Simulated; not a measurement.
A calculation on LiAlO2 (R-3m, No. 166; cell taken from a computed entry) returned lattice constant a 2.826 Å, lattice parameter c 14.351 Å, equilibrium volume per atom 8.27 Å³/atom.

Problem. Which level of theory produced these numbers?
A. r²SCAN
B. PBEsol
C. PBE-D3(BJ)
D. PBE

Solution. D, PBE

The others give: r²SCAN 2.797 Å, 14.162 Å, 7.99 Å³/atom; PBEsol 2.802 Å, 14.189 Å, 8.04 Å³/atom; PBE-D3(BJ) 2.799 Å, 14.100 Å, 7.97 Å³/atom.

Unless a cell is named, each level is at its own relaxed cell (PBE 8.27, PBE-D3(BJ) 7.97, PBEsol 8.04, r²SCAN 7.99 Å³/atom).

Caveats: the relaxation could not lower the start's symmetry, so the cell can be a saddle point above a distorted one (r²SCAN, PBEsol, PBE-D3(BJ), PBE). The program's density-functional and Hartree–Fock values are scalar-relativistic unless marked +SOC, with PAW data made under PBE.
